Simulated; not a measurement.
Take SiC in the zinc blende structure (space group F-43m, No. 216; a = 4.3798 Å) as the base. Axes: x, y, z lie along the cube axes.

Perturbation: a pure shear with ε_xy = ε_yx = 0.0114, atoms relaxed at fixed cell.

Calculations: Kohn–Sham DFT with the PBE functional, run with PAW and 420 eV plane waves, without spin-orbit coupling.

### Question
Give the band edges at the high-symmetry points of the new zone, measured from its valence-band maximum.

### Answer
| point | valence edge (eV) | conduction edge (eV) |
|---|---|---|
| Γ | 0.00 | 5.83 |
| X | -3.07 | 1.24 |
| F₂ | -2.82 | 2.84 |
| Σ₀ | -2.82 | 2.84 |
| Y₀ | -2.53 | 3.12 |
| U₀ | -2.53 | 3.12 |
| R | -1.20 | 5.02 |
| W | -4.74 | 5.07 |
| S | -1.05 | 5.34 |
| T | -3.27 | 1.26 |

The gap is 1.24 eV, indirect, Γ → X.

The cells carry an imposed strain or load. No phonon test of stability was made. Labels are those of the standard path for the cell's own space group.
